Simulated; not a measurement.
**Worked example: self-consistent single point of a (111) slab of MnSi (cut from a parent of space group no. 198; 24 atoms in the cell) in the unnamed code**

Level of theory: PBE, PAW files (plane waves; the unnamed code).

Input as run:

Unnamed-code input:
```yaml
# MnSi
crystal:
  lattice:
    - [6.432373, 0.000000, 0.000000]
    - [3.216187, 5.570598, 0.000000]
    - [0.000000, 0.000000, 18.922400]
  atoms:
    - { symbol: Mn, position: [0.082093, 0.809173, 0.317085], spin: 4.0 }
    - { symbol: Mn, position: [0.809173, 0.309173, 0.317085], spin: 4.0 }
    - { symbol: Mn, position: [0.309173, 0.082093, 0.317085], spin: 4.0 }
    - { symbol: Mn, position: [0.400147, 0.400147, 0.391768], spin: 4.0 }
    - { symbol: Mn, position: [0.748760, 0.475840, 0.453906], spin: 4.0 }
    - { symbol: Mn, position: [0.475840, 0.975840, 0.453906], spin: 4.0 }
    - { symbol: Mn, position: [0.975840, 0.748760, 0.453906], spin: 4.0 }
    - { symbol: Mn, position: [0.066813, 0.066813, 0.528585], spin: 4.0 }
    - { symbol: Mn, position: [0.415427, 0.142507, 0.590728], spin: 4.0 }
    - { symbol: Mn, position: [0.142507, 0.642507, 0.590728], spin: 4.0 }
    - { symbol: Mn, position: [0.642507, 0.415427, 0.590728], spin: 4.0 }
    - { symbol: Mn, position: [0.733480, 0.733480, 0.665407], spin: 4.0 }
    - { symbol: Si, position: [0.694520, 0.002960, 0.356857] }
    - { symbol: Si, position: [0.002960, 0.502960, 0.356857] }
    - { symbol: Si, position: [0.502960, 0.694520, 0.356857] }
    - { symbol: Si, position: [0.066813, 0.066813, 0.409277] }
    - { symbol: Si, position: [0.361187, 0.669627, 0.493674] }
    - { symbol: Si, position: [0.669627, 0.169627, 0.493674] }
    - { symbol: Si, position: [0.169627, 0.361187, 0.493674] }
    - { symbol: Si, position: [0.733480, 0.733480, 0.546094] }
    - { symbol: Si, position: [0.027853, 0.336293, 0.630496] }
    - { symbol: Si, position: [0.336293, 0.836293, 0.630496] }
    - { symbol: Si, position: [0.836293, 0.027853, 0.630496] }
    - { symbol: Si, position: [0.400147, 0.400147, 0.682915] }
basis:
  ecutwfc: 420.0
kpoints:
  mp_grid: { grid: [4, 4, 1] }
hamiltonian:
  xc: pbe
  pseudopotentials: { paw: { folder: ./paw }, kind: paw }
magnetization:
  spin_polarized: true
scf:
  occupations: { method: cold, width: 0.1 }
output:
  forces: true
  eigenvalues: true
  stress: true
```

Output (repeated stretches shortened):

```
WARN the atoms were moved onto the symmetric positions of the space group found under crystal.symmetry.tolerance 1.0e-5 (fractional …
WARN dft: RAYON_NUM_THREADS=1 ignored (pool sized by the plan → 1); use --threads N
Pseudopotentials: kind: paw
Pseudopotential: Mn, paw, valence charge 15
Pseudopotential: Si, paw, valence charge 4
Crystal: 24 atoms, lattice volume = 678.031 Å³
Basis set: ecut = 420 eV, 13311 PW (Γ), exchange–correlation on 90×90×256 points (8 copies of the dense FFT grid, shifted against one another)
Bands: 166, of which v1, the nominal top of the filled ones, is band 114 counted from 1 (113 counted from 0)
Symmetry: 3 space group operations
Space group: P3 (ITA 143), of the structure as read, at distance tolerance 8.8e-5 Å
Magnetic group: BNS 143.1 (UNI 1231), of the structure as read, at distance tolerance 8.8e-5 Å
k-points: 4 of 16 (time reversal used)
Initial density: superposition of atomic densities (neutral atoms: chi_scale 0, normalization atom)
Starting moments: Σ|m| = 48 μB on 12 of 24 sites
Initial wavefunctions: pseudopotential atomic-orbital guess
Eigensolver: davidson
Functional: x = pbe(κ = 0.804, μ = 0.2195149727645171), c = pbe(β = 0.06672455060314922)
SCF iter   1: F=—  HF=-54425.379986 eV  |F-HF|=—  |Δ(HF+E_count)|=         —  Δρ=1.19e-1 (↑1.19e-1 ↓8.79e-2)  dr2=4.69e1  dr2_m=6.44e1  M=20.738 μB ∫|m|=24.054 μB  β_m=0.30  ethr=3.10e-3  ⟨swp⟩=11.1  Hψ=7466  notcnv=0  defer=23
Mixer restart at iter 1: flushing history
all-band conjugate gradients solve this SCF's bands
preconditioner: auto → LDOS
spin=Collinear: LDOS preconditioning applied to the charge; magnetization (m = ρ↑ − ρ↓) channel mixes plain (no charge-response kernel on spin).
SCF iter   2: F=—  HF=-54413.254667 eV  |F-HF|=—  |Δ(HF+E_count)|=    1.21e1  Δρ=6.51e-2 (↑6.51e-2 ↓6.00e-2)  dr2=1.14e1  dr2_m=2.37e1  M=22.821 μB ∫|m|=26.153 μB  β_m=0.51  ethr=3.10e-3  ⟨swp⟩=2.5  Hψ=2117  notcnv=0  defer=206
   [... lines left out ...]
SCF iter  19: F=—  HF=-54416.175534 eV  |F-HF|=—  |Δ(HF+E_count)|=   1.91e-6  S|Δr|=    0.00e0  Δρ=1.11e-5 (↑1.11e-5 ↓9.91e-6)  dr2=2.95e-6  dr2_m=2.87e-7  M=20.292 μB ∫|m|=23.047 μB  β_m=0.81  ethr=8.94e-9  ⟨swp⟩=2.0  Hψ=1512  notcnv=0  defer=210
SCF iter  20: F=—  HF=-54416.175533 eV  |F-HF|=—  |Δ(HF+E_count)|=   2.03e-7  S|Δr|=    0.00e0  Δρ=4.71e-6 (↑4.71e-6 ↓4.13e-6)  dr2=3.81e-7  dr2_m=4.84e-8  M=20.292 μB ∫|m|=23.047 μB  β_m=0.79  ethr=1.29e-9  ⟨swp⟩=2.0  Hψ=1728  notcnv=0  defer=210
SCF iter  21: F=—  HF=-54416.175533 eV  |F-HF|=—  |Δ(HF+E_count)|=   7.85e-9  S|Δr|=    0.00e0  Δρ=2.30e-6 (↑2.06e-6 ↓2.30e-6)  dr2=1.05e-7  dr2_m=1.74e-8  M=20.292 μB ∫|m|=23.047 μB  β_m=0.74  ethr=1.67e-10  ⟨swp⟩=2.4  Hψ=1799  notcnv=0  defer=210
SCF iter  22: F=-54416.175533 eV  HF=-54416.175533 eV  |F-HF|=2.59e-8  |Δ(HF+E_count)|=  6.55e-11  S|Δr|=    0.00e0  Δρ=1.34e-6 (↑1.30e-6 ↓1.34e-6)  dr2=2.91e-8  dr2_m=4.44e-9  M=20.292 μB ∫|m|=23.047 μB  ethr=4.39e-11  ⟨swp⟩=17.9  Hψ=7473  notcnv=0
SCF 1 converged in 22 iterations: F = -54416.175533 eV  dr2 = 2.91e-8
Stability not checked (fill_not_monotonic)
SCF converged after 22 iterations
Magnetization: 20.2919 μB (124.1460 up, 103.8540 down)
Absolute magnetization: 23.0496 μB (∫|ρ↑−ρ↓|, with the PAW one-centre terms)
Spin contamination: 0.6403 ħ² per cell (⟨S²⟩ above its minimum at these occupations)
Per-site moments (μB) at R_I (Å): [(2.6137351979069328, 0.9431491457913947), (2.6137351979069328, 0.9431491457913953), (2.613735197906929, 0.9431491457913947), (1.5632183891333427, 0.9858160243922778), (1.0936208381466552, 0.9431388694643827), [...]
Free energy (F): -54416.175533 eV
Harris-Foulkes:  -54416.175533 eV  (|F-HF|=2.59e-8)
Internal energy: -54416.179575 eV  (E = F + TS)
E sigma→0 (E₀):  -54416.176881 eV
Entropy (-TS):   0.004042 eV (0.168 meV/atom)
Fermi energy:    4.194287 eV
--- Per-component energies (eV) ---
  E_band       = -4836.914164
  E_kinetic    = 4368.124016
  E_local      = -173857.205397  (includes V_loc(G=0)·N_el)
  E_nonlocal   = 5769.166105
  E_hartree    = 82698.846268
  E_xc         = -2009.470337
  E_vxc        = -2277.623875  (∫ρ·V_xc dr)
  E_paw        = -22073.762836  (= ΣΔE_a)
  E_vpaw       = -4237.071436  (= ΣTr[D̂ρ^β])
  E_aug_tail   = 0.001679  (compensation charges beyond the density's cutoff)
  E_ewald      = 50688.120927
  E_smearing   = 0.004042  (= −TS)
  E_closure    = 0.000000  (closes the sum)
  Σ components = -54416.175533   (vs F -54416.175533, Δ=0.00e0)
--- Forces (eV/Å), atoms counted from 1 ---
  atom   1  Mn     1.08247323    -0.28665495     0.10282420
  atom   2  Mn    -0.78948708    -0.79412184     0.10282420
  atom   3  Mn    -0.29298615     1.08077679     0.10282420
  atom   4  Mn    -0.00000000    -0.00000000    -0.26573594
  atom   5  Mn     0.40909263    -0.02869247    -0.01131612
  atom   6  Mn    -0.22939472    -0.33993838    -0.01131612
  atom   7  Mn    -0.17969791     0.36863085    -0.01131612
   [... lines left out ...]
  max |Σ_I F_I| component: 6.14e-6 eV/Å
--- Stress (GPa, compression-positive) ---
       -1.563890      -0.000000       0.000000
        0.000000      -1.563890       0.000000
        0.000000       0.000000       0.446082
  P = ⅓ Tr σ = -0.8939 GPa (-8.939 kbar)
  The stress holds the Pulay correction. Without it, at fixed plane waves, as pw.x and ABINIT print it: P = -0.9791 GPa
--- Band table (eV; the first three rows and the last of 8) ---
  k-point 0 ↑: bands = ["-76.1940", "-76.1852", "-76.1852", "-76.1375", "-75.4571", "-75.4008", "-75.3918", "-75.3918", "-75.3000", "-75.2882", "-75.2882", "-75.2867", "-45.1703", "-45.1609", "-45.1609", "-45.0360", "-44.9497", "-44.9240", [...]
  k-point 1 ↑: bands = ["-76.1940", "-76.1852", "-76.1852", "-76.1375", "-75.4571", "-75.4008", "-75.3919", "-75.3916", "-75.2991", "-75.2911", "-75.2882", "-75.2846", "-45.1703", "-45.1609", "-45.1608", "-45.0360", "-44.9496", "-44.9241", [...]
  k-point 2 ↑: bands = ["-76.1939", "-76.1852", "-76.1852", "-76.1375", "-75.4570", "-75.4009", "-75.3920", "-75.3914", "-75.2978", "-75.2934", "-75.2881", "-75.2836", "-45.1703", "-45.1609", "-45.1607", "-45.0360", "-44.9496", "-44.9241", [...]
  k-point 3 ↓: bands = ["-74.2588", "-74.1494", "-74.1400", "-74.1396", "-74.1014", "-74.0919", "-74.0917", "-73.6945", "-73.2117", "-73.2020", "-73.2019", "-73.1975", "-43.2463", "-43.1191", "-43.1146", "-43.0942", "-43.0703", "-43.0661", [...]
```

The run converged in 22 iterations.

The starting cell comes from a database of computed structures (which also holds hypothetical and non-ambient phases and stackings), without a prior relaxation at this level. The slab is cut from that crystal, and its faces are unrelaxed. Its lattice was rescaled in the plane by a random factor within 2.5 % of one. The magnetic order is the one reached from the typed start; others were not searched systematically. The two faces of this cut differ, and no dipole correction was used. Forces in this geometry exceed 1 eV/Å.

These are the values that this program gave, and no reference: magnetic slabs can end in a higher state.

Cost on one core of a shared machine: roughly 3 min.
